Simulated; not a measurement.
Starting structure for the (110) surface of germanium, C on one of 2 atoms under the surface, H on every dangling bond (bottom of the slab: built like the top, H on every dangling bond, free).

```yaml
crystal:
  lattice:
    - [4.07294, 0.00000, 0.00000]
    - [0.00000, 5.76000, 0.00000]
    - [0.00000, 0.00000, 31.00000]
  atoms:
    - { symbol: Ge, position: [0.00000, 0.00000, 0.30292] }
    - { symbol: Ge, position: [0.50000, 0.75000, 0.30292] }
    - { symbol: Ge, position: [0.50000, 0.50000, 0.36862] }
    - { symbol: Ge, position: [0.00000, 0.25000, 0.36862] }
    - { symbol: Ge, position: [0.00000, 0.00000, 0.43431] }
    - { symbol: Ge, position: [0.50000, 0.75000, 0.43431] }
    - { symbol: Ge, position: [0.50000, 0.50000, 0.50000] }
    - { symbol: Ge, position: [0.00000, 0.25000, 0.50000] }
    - { symbol: Ge, position: [0.00000, 0.00000, 0.56569] }
    - { symbol: Ge, position: [0.50000, 0.75000, 0.56569] }
    - { symbol: C, position: [0.50000, 0.50000, 0.63138] }
    - { symbol: Ge, position: [0.00000, 0.25000, 0.63138] }
    - { symbol: Ge, position: [0.00000, 0.00000, 0.69708] }
    - { symbol: Ge, position: [0.50000, 0.75000, 0.69708] }
    - { symbol: H, position: [0.00000, 0.15737, 0.26157] }
    - { symbol: H, position: [0.50000, 0.59263, 0.26157] }
    - { symbol: H, position: [0.00000, 0.15737, 0.73843] }
    - { symbol: H, position: [0.50000, 0.59263, 0.73843] }
```

The numbers are results of PBE (plane waves to 420 eV, PAW), not measurements.

Slab: 18 atoms, 14.8 Å thick at the start with caps and adatoms; k 7x5x1, smearing 0.025 eV, dipole-corrected; 2 atoms held, the rest relaxed; held to the start's symmetry, so lower structures may exist; no spin, no spin-orbit, no U. Held atoms (counted from 1): 7, 8.

### Question
Which atoms move most when this structure relaxes, how far, and what energy is gained?

### Answer
the energy falls by 1.79 eV; 2 C–Ge bonds formed; like top atoms buckled by 0.4 Å. In PBE it lies 1.05 eV a 1x1 cell over the lowest computed structure of the same composition (C on one of 2 surface atoms, H on every dangling bond). Moves over a fifth of the largest (Å, atoms counted from 1):

```tsv
atom	Δx	Δy	Δz
Ge14	0.00	0.03	-0.77
H18	0.00	0.07	-0.75
Ge13	0.00	0.05	-0.55
H17	0.00	-0.44	-0.33
Ge12	0.00	0.46	-0.24
C11	0.00	0.20	-0.31
```

Path of the relaxation:

```
step  E − E_final (eV)  largest force component (eV/Å)
----  ----------------  ------------------------------
1                1.795                           2.214
2                0.907                           1.144
3                0.378                           0.589
4                0.162                           0.344
5                0.030                           0.173
6                0.000                           0.042
7                0.000                           0.014
```
